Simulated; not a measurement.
Consider this model of amorphous Hf18O35.

```
Hf18O35
1.0
    8.81895     0.00000     0.00000
    0.00000     8.81895     0.00000
    0.00000     0.00000     8.81895
Hf O
18 35
Direct
  0.26367   0.22428   0.19875
  0.26492   0.65031   0.92559
  0.05089   0.78102   0.64159
  0.59057   0.24039   0.38269
  0.48085   0.94251   0.03841
  0.40456   0.89954   0.65342
  0.84840   0.16274   0.10697
  0.86138   0.41582   0.71430
  0.10639   0.09569   0.81196
  0.89906   0.47180   0.35325
  0.24031   0.48201   0.53711
  0.00768   0.11117   0.44119
  0.42037   0.29975   0.83550
  0.61785   0.62936   0.66310
  0.84035   0.78049   0.00219
  0.71273   0.06615   0.74014
  0.11451   0.79734   0.23862
  0.73437   0.81631   0.36986
  0.33983   0.43896   0.00076
  0.95266   0.24319   0.92344
  0.74388   0.34394   0.21103
  0.66195   0.86921   0.62601
  0.87107   0.62494   0.55955
  0.43137   0.48713   0.68812
  0.58596   0.66668   0.43595
  0.79006   0.60755   0.85746
  0.23395   0.27105   0.71417
  0.25883   0.13743   0.98821
  0.48552   0.12732   0.18817
  0.73175   0.37809   0.50538
  0.86701   0.67543   0.23526
  0.52777   0.10329   0.55045
  0.27019   0.73191   0.54578
  0.36710   0.34420   0.37828
  0.77811   0.07357   0.34593
  0.71655   0.01154   0.96958
  0.47735   0.75749   0.85033
  0.47569   0.05918   0.82785
  0.11840   0.57243   0.74146
  0.92500   0.90416   0.80202
  0.96713   0.95432   0.12376
  0.64245   0.82500   0.15449
  0.19723   0.03413   0.30418
  0.66143   0.29514   0.79856
  0.06277   0.68882   0.03220
  0.12445   0.57950   0.34507
  0.02753   0.26563   0.24583
  0.15783   0.01051   0.59621
  0.21626   0.86727   0.81603
  0.97131   0.87076   0.43367
  0.31764   0.79560   0.11840
  0.03393   0.36347   0.51794
  0.90544   0.15695   0.65077
```

Methods: PBE, scalar-relativistic without spin-orbit coupling; r2SCAN, scalar-relativistic without spin-orbit coupling; HSE06, scalar-relativistic without spin-orbit coupling. Neutral PBE cell, which sets geometry, pressure and energy: sampling: a 2×2×2 Γ-centred mesh; Fermi-Dirac width 0.02 eV; no spin polarisation. The usual formal charges leave 2 electrons over, so the level spacing at the Fermi energy parts defect or band states and needn't be the band gap. Exact exchange is cut at the faces of this 9 Å cell, which leaves hybrid gaps a finite-size error.

It comes from a melt-quench run on a machine-learned potential (CHGNet), relaxed afterwards by DFT. O atoms were pushed apart during the dynamics, to hinder bonds among them. The hot cell started wider than the set density and was brought back towards it in steps. It is the lowest in DFT energy of 2 quenches. It is a model cell: composition and starting density were chosen by hand, and all elements were melted together. No dispersion term was used. Cooling ran many orders faster than in experiment, which tends to leave more defects and strain. A cell of this size samples the disorder only roughly. The volume was held where the preparation left it. Cycles of charging lowered its energy after that relaxation.

Give the pressure, the energy against reference phases and the spacing of the highest filled and lowest empty levels.


The pressure on a 2×2×2 Γ-centred mesh comes out as -5.13 GPa and the largest force and stress component on that mesh (the relaxation ran on the zone centre alone) is 0.23 eV/Å and 7.7 GPa. The energy relative to HfO2 (P2_1/c) + hcp Hf (lowest mix at this level among the phases computed, not always the ambient ones) is 20.9 kJ/mol of atoms, the level spacing at the Fermi energy on a 2×2×2 Γ-centred mesh (PBE) is 0.64 eV and the level spacing at the Fermi energy at the zone centre (PBE) is 0.91 eV. The level spacing at the Fermi energy at the zone centre (r2SCAN) comes out as 1.05 eV and the level spacing at the Fermi energy at the zone centre (HSE06) is 1.52 eV. The distance between the nearest levels spread over more than a fifth of the atoms or a third of the atoms of their main element (six at least) (PBE, zone centre) is 0.91 eV.

At PBE and the zone centre, how localised are the states just below and above the Fermi level (participation number: the atoms over which a state spreads)?

The highest filled state is spread over 8.7 atoms' worth, largest on Hf14, with weights by element (charge in smoothed Voronoi cells) Hf 0.66, O 0.34. The lowest empty state is spread over 19.1 atoms' worth, largest on Hf12, with weights by element (charge in smoothed Voronoi cells) Hf 0.60, O 0.40.

Bonds are counted up to Hf-Hf 3.34 Å, Hf-O 2.80 Å, O-O 1.58 Å. Two cations that share two anions don't count as bonded, nor two that share one unless they lie closer than Hf-Hf 3.25 Å.

Added carriers, by the program with PBE, scalar-relativistic without spin-orbit coupling on the zone centre alone. Charged cells keep the cell fixed and stand in a uniform background, with no image correction, at a width of 0.01 eV; where the count is odd the moment is locked at 1 μB, unless the neutral cell bore moments. Each starts from the undistorted neutral geometry alone. PBE's self-interaction favours spread-out carriers, so it can miss traps that a hybrid finds.

What happens at PBE when the cell takes an extra electron and the atoms relax?

Relaxation lowers the charged cell by 0.32 eV. The largest moves are Hf1 0.17 Å, O43 0.15 Å, O28 0.14 Å, O19 0.14 Å. The level that holds the added charge spreads over 11.1 atoms' worth, most on Hf12 (weight 0.22): a partly localised carrier. Bonds broken: Hf1-O19. Made neutral again at that geometry, the cell lies +0.53 eV from the neutral start (a closed shell was imposed there, with levels 0.21 eV apart, so this is an upper bound).

What happens at PBE when the cell takes a hole and the atoms relax?

Relaxation lowers the charged cell by 0.37 eV. The largest moves are O37 0.22 Å, O25 0.16 Å, Hf6 0.16 Å, O24 0.15 Å. The level that was emptied spreads over 13.9 atoms' worth, most on Hf8 (weight 0.17): a partly localised carrier. No bond crosses its cut-off with a change of over 0.15 Å (metal-metal contacts aside). Made neutral again at that geometry, the cell lies +0.25 eV from the neutral start (a closed shell was imposed there, with levels 0.41 eV apart, so this is an upper bound).

What happens at PBE when the cell takes two holes and the atoms relax?

Relaxation lowers the charged cell by 1.70 eV. The largest moves are O25 0.71 Å, Hf10 0.38 Å, O23 0.37 Å, O22 0.36 Å. The level that was emptied spreads over 11.2 atoms' worth, most on Hf8 (weight 0.25): a partly localised carrier. Bonds broken: Hf18-O23. Bonds formed: Hf10-O25, Hf14-O30. Made neutral again at that geometry, the cell lies +0.93 eV from the neutral start (a closed shell was imposed there, with levels 0.08 eV apart, so this is an upper bound).

Ahead of the cycles of charging, a PBE run started with 1 μB on atoms that lack a bond or may hold spare charge lost its moments; other starts weren't tried.
